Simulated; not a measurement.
A worked fit of the energy against the mesh, with one run withheld: a (001) slab of InSe (cut from a parent of space group no. 194; 8 atoms in the cell)

```yaml
crystal:
  lattice:
    - [4.06194, 0.00000, 0.00000]
    - [-2.03097, 3.51774, 0.00000]
    - [0.00000, 0.00000, 28.10639]
  atoms:
    - { symbol: In, position: [0.33333, 0.66667, 0.39425] }
    - { symbol: In, position: [0.66667, 0.33333, 0.60576] }
    - { symbol: In, position: [0.66667, 0.33333, 0.70584] }
    - { symbol: In, position: [0.33333, 0.66667, 0.29416] }
    - { symbol: Se, position: [0.33333, 0.66667, 0.56065] }
    - { symbol: Se, position: [0.66667, 0.33333, 0.43935] }
    - { symbol: Se, position: [0.66667, 0.33333, 0.24905] }
    - { symbol: Se, position: [0.33333, 0.66667, 0.75095] }
```

Method of the run: PBE (plane waves, PAW).

Base settings: basis.ecutwfc = 420 eV; kpoints.mp_grid.grid = 6 6 1; hamiltonian.xc = pbe; hamiltonian.pseudopotentials = {kind: paw} (the program's default PAW files); scf.occupations.method = fermi_dirac; scf.occupations.width = 0.01 eV.

The last step of the ladder, which sets the zero, is kpoints.mp_grid.grid = 18 18 1.

The starting cell comes from a database of computed structures (which also holds hypothetical and non-ambient phases and stackings), without a prior relaxation at this level. The slab is cut from that crystal, and its faces are unrelaxed. Its lattice was rescaled by up to half a per cent. Spin polarisation is off, though cut faces can carry moments; a gap of a slab can lie between surface states.

The meshes are centred on Γ.

In a gapped crystal the sum over the mesh converges exponentially with the size of the supercell that the mesh stands for: ln(ΔF) = a + b·N.

```
kpoints.mp_grid.grid  divisions along the first axis  F less the last step's (meV/atom)  ln of it
--------------------  ------------------------------  ---------------------------------  --------
2 2 1                                              2                             305.55     5.722
3 3 1                                              3                                  ?         ?
4 4 1                                              4                              18.25     2.904
5 5 1                                              5                               4.61     1.528
6 6 1                                              6                               1.42     0.351
```

Fit the line to the 4 rows given and predict the withheld one.

Means: x̄ = 4.2500, ȳ = 2.6263. Σ(x − x̄)(y − ȳ) = -11.84 and Σ(x − x̄)² = 8.750, so b = -1.353 and a = ȳ − b·x̄ = 8.3765; each further division cuts the miss by a factor of 3.9. The largest residual of the fitted rows is 0.093. At x = 3 the line gives 4.317, that is 75.0 meV/atom. The run gave 75.51 meV/atom, a miss of 0.51 meV/atom (1 %). The table is a window of a longer ladder. The rows were chosen because the form fits them, the withheld one included, so this shows the method and is no test of the form.

Left out of this page: 6 runs of the series outside the window shown, repeating another row's setting, or not comparable.

Keys are those of the program.
